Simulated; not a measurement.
Structures of equal composition on the (110) surface of silicon: C on one of 2 surface atoms, H on every dangling bond; C on one of 2 atoms under the surface, H on every dangling bond. The slabs share one bottom face, and each structure is named by its start. These are constructed structures in small cells; real faces may alloy, dewet or reconstruct in larger ones, and not all known structures of the face are among them. Slabs of about 16 Å, Fermi-Dirac smearing of 0.025 eV. Bottom of the slabs: built like the top, H on every dangling bond, free. Relaxed from the named starts with such symmetry as they have, on meshes of like density; energies extrapolated to zero smearing; spin only where a row says so; no spin-orbit coupling, no U. Brackets mark spin-polarised runs, whose order is one that fits the cell. Where a second, spin-polarised start was run, the lower counts.

These are PBE (plane waves to 420 eV, PAW) values and carry that method's errors.

### Question
Rank these by energy per 1x1 cell (lowest first), as PBE gives it.

### Answer
C on one of 2 surface atoms, H on every dangling bond (0.000 eV), C on one of 2 atoms under the surface, H on every dangling bond (0.722 eV (like top atoms buckled by 0.4 Å), a narrow gap of 0.11 eV by band count)
